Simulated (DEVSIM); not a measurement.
Device: Ti/Ta2O5/SiO2/p-Si capacitor, at 300 K.

```tsv
layer (left to right)	material	thickness (nm)	Na (cm⁻³)
1	Ta2O5	6.90	-
2	SiO2	0.890	-
3	Si	2200	7.1e16
```

Metal gate on the left, work function 4.33 eV. Fixed charge at the semiconductor interface 3.7e11 cm⁻² (in units of +e); no interface traps.

Constants are typed, rounded textbook-type inputs, not results; the design itself was drawn at random and stands for no fabricated device. Values at 300 K.

| parameter | Ta2O5 | SiO2 | Si |
|---|---|---|---|
| gap (eV) | 4.4 | 9 | 1.124 |
| affinity (eV) | 3.3 | 0.9 | 4.05 |
| permittivity | 24 | 3.9 | 11.7 |
| Nc (cm⁻³) | - | - | 2.86e19 |
| Nv (cm⁻³) | - | - | 3.1e19 |

Simulated with DEVSIM: 1D Poisson equation in equilibrium, Boltzmann statistics, complete ionisation; no quantum confinement or tunnelling. Metal contacts follow the ideal Schottky-Mott rule: no Fermi-level pinning, no interface dipoles.

Q: Give the band bending (positive: bands bend down) and minority sheet density.

A: 
```json
[
 {"Vg (V)": "-1.1", "ψs (V)": "-0.144", "minority carriers (cm⁻²)": "< 1e8"},
 {"Vg (V)": "-0.8", "ψs (V)": "-0.050", "minority carriers (cm⁻²)": "< 1e8"},
 {"Vg (V)": "-0.5", "ψs (V)": "0.186", "minority carriers (cm⁻²)": "< 1e8"},
 {"Vg (V)": "-0.2", "ψs (V)": "0.462", "minority carriers (cm⁻²)": "< 1e8"},
 {"Vg (V)": "0.1", "ψs (V)": "0.745", "minority carriers (cm⁻²)": "1.1e9"},
 {"Vg (V)": "0.4", "ψs (V)": "0.937", "minority carriers (cm⁻²)": "1.1e12"}
]
```
